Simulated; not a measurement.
An input (PBEsol (PAW; 420 eV plane waves; no SOC)):

Input:
```yaml
crystal:
  lattice:
    - [8.7430017589, 0, 0]
    - [0, 8.7430017589, 0]
    - [0, 0, 6.3704260738]
  atoms:
    - { symbol: Cs, position: [0, 0.5, 0] }
    - { symbol: Cs, position: [0.5, 0, 0] }
    - { symbol: Sn, position: [0.5, 0.5, 0.5] }
    - { symbol: Sn, position: [0, 0, 0.5] }
    - { symbol: I, position: [0.8053681487, 0.6946318513, 0.5] }
    - { symbol: I, position: [0.1946318513, 0.3053681487, 0.5] }
    - { symbol: I, position: [0.3053681487, 0.8053681487, 0.5] }
    - { symbol: I, position: [0.6946318513, 0.1946318513, 0.5] }
    - { symbol: I, position: [0.5, 0.5, 0] }
    - { symbol: I, position: [0, 0, 0] }
basis: { ecutwfc: 420, ecutrho_ratio: 4, xc_grid: 2, fft_grid_basis: typed }
kpoints: { mp_grid: { grid: [4, 4, 6] } }
hamiltonian:
  xc: pbesol
  dispersion: none
  pseudopotentials: { kind: paw }
scf: { occupations: { method: fermi_dirac, width: 0.05 }, convergence: { dr2_threshold: 0.000000001 } }
relax: { f_tol: 0.005, max_steps: 50 }
output: { forces: true, stress: true }
checkpoint: { write: state.ck, write_every: 1000 }
```

Task: Which symmetry and how many k-points will the program report, and about how many plane waves at Γ?

Result: Space group P4/mbm (ITA 127) with 16 operations, k-points 24 of 96, and 9517 plane waves at Γ.

Task: And the final pressure?

Result: -1.08 GPa (compression positive).

The cells carry an imposed strain or load. Whether these cells are dynamically stable was not tested. The cell was made from CsSnI₃ (space group P4/mbm, No. 127) by this change: isotropic strain +2.42 %.
